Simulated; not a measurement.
Unnamed-code run on Co3Os (I4/mmm, 4 atoms in the cell): self-consistent single point.

Level of theory: PBEsol, PAW files made with PBE (plane waves; the unnamed code).

The change in words: lattice scaled by 0.98. Reference geometry:
```xyz
4
Lattice="-1.8293 1.8293 3.6472 1.8293 -1.8293 3.6472 1.8293 1.8293 -3.6472" Properties=species:S:1:pos:R:3 pbc="T T T"
Co     0.0000     1.8293     1.8236
Co     1.8293     0.0000     1.8236
Co     0.0000     0.0000     3.6472
Os     0.0000     0.0000     0.0000
```
Moments meant for the start (each program seeds them in its own way; μB, in the order of the atoms Co Co Co Os): 3.0 3.0 3.0 0.0.

Reference input (self-consistent single point, DFT, PBEsol, plane waves, PAW files made with PBE): basis.ecutwfc = 420 eV; kpoints.mp_grid.grid = 7 7 7; hamiltonian.xc = pbesol; hamiltonian.pseudopotentials = {kind: paw} (the program's default PAW files); magnetization.spin_polarized = true; scf.occupations.method = gaussian; scf.occupations.width = 0.272 eV. This run's input differs from it in these lines:

```diff
@@ -3,5 +3,5 @@
   lattice:
-    - [-1.829262, 1.829262, 3.647218]
-    - [1.829262, -1.829262, 3.647218]
-    - [1.829262, 1.829262, -3.647218]
+    - [-1.792677, 1.792677, 3.574274]
+    - [1.792677, -1.792677, 3.574274]
+    - [1.792677, 1.792677, -3.574274]
   atoms:
```

Output (repeated stretches shortened):

```
SCF iter   1: F=—  HF=-26531.954727 eV  |F-HF|=—  |Δ(HF+E_count)|=         —  Δρ=2.38e-1 (↑2.38e-1 ↓1.32e-1)  dr2=4.61e0  dr2_m=1.41e1  M=3.607 μB ∫|m|=3.894 μB  β_m=0.30  ethr=3.10e-3  ⟨swp⟩=5.2  Hψ=11816  notcnv=0
Mixer restart at iter 1: flushing history
all-band conjugate gradients solve this SCF's bands
preconditioner: auto → Kerker (q_TF=auto, 2.905 Å⁻¹)
spin=Collinear: Kerker preconditioning applied to the charge; magnetization (m = ρ↑ − ρ↓) channel mixes plain (no charge-response kernel on spin).
   [... lines left out ...]
SCF iter  14: F=—  HF=-26530.952531 eV  |F-HF|=—  |Δ(HF+E_count)|=   1.60e-9  Δρ=3.61e-6 (↑1.58e-6 ↓3.61e-6)  dr2=1.01e-8  dr2_m=6.42e-10  M=1.817 μB ∫|m|=1.997 μB  β_m=0.99  ethr=5.19e-12  ⟨swp⟩=2.0  Hψ=5345  notcnv=0  defer=244
SCF iter  15: F=-26530.952531 eV  HF=-26530.952531 eV  |F-HF|=8.64e-9  |Δ(HF+E_count)|=  4.18e-10  Δρ=2.97e-6 (↑1.69e-6 ↓2.97e-6)  dr2=8.98e-9  dr2_m=2.14e-10  M=1.817 μB ∫|m|=1.997 μB  ethr=5.19e-12  ⟨swp⟩=6.4  Hψ=12257  notcnv=0
SCF 1 converged in 15 iterations: F = -26530.952531 eV  dr2 = 8.98e-9
Magnetization: 1.8172 μB (34.4086 up, 32.5914 down)
Absolute magnetization: 2.0005 μB (∫|ρ↑−ρ↓|, with the PAW one-centre terms)
Spin contamination: 0.0572 ħ² per cell (⟨S²⟩ above its minimum at these occupations)
Per-site moments (μB) at R_I (Å): [(0.471781260631949, 1.0441669367172062), (0.4717812606319491, 1.0441669367172062), (0.9211806591849575, 1.0441669367172062), (0.019433536001178423, 1.0441669367172062)]
Free energy (F): -26530.952531 eV
Internal energy: -26530.748303 eV  (E = F + TS)
E sigma→0 (E₀):  -26530.850417 eV
Entropy (-TS):   -0.204228 eV (-51.057 meV/atom)
Fermi energy:    20.959620 eV
--- Forces (eV/Å), atoms counted from 1 ---
  atom   1  Co     0.00000000     0.00000000     0.00000000
   [... zero for the other atoms too ...]
--- Stress (GPa, compression-positive) ---
      -13.083057       0.000000      -0.000000
        0.000000     -13.083057      -0.000000
       -0.000000      -0.000000     -11.478748
  P = ⅓ Tr σ = -12.5483 GPa (-125.483 kbar)
  The stress holds the Pulay correction. Without it, at fixed plane waves, as pw.x and ABINIT print it: P = -12.6768 GPa
```

The run converged in 15 iterations. Against the reference run the free energy drops by 86.0 meV/atom, the pressure goes from -24.96 to -12.55 GPa and the size of the net moment goes from 0.60 to 0.45 μB/atom.

The starting cell comes from a database of computed structures (which also holds hypothetical and non-ambient phases and stackings), without a prior relaxation at this level. Its lattice was rescaled by a random factor within 2.5 % of one. For this run, on top of that: lattice scaled by 0.98. The magnetic order is the one reached from the typed start; others were not searched systematically. With a pressure of about -13 GPa the cell is away from its equilibrium volume at this level. The unnamed code's pressure includes its estimate of the finite-basis (Pulay) stress.

Keys are those of the unnamed code.
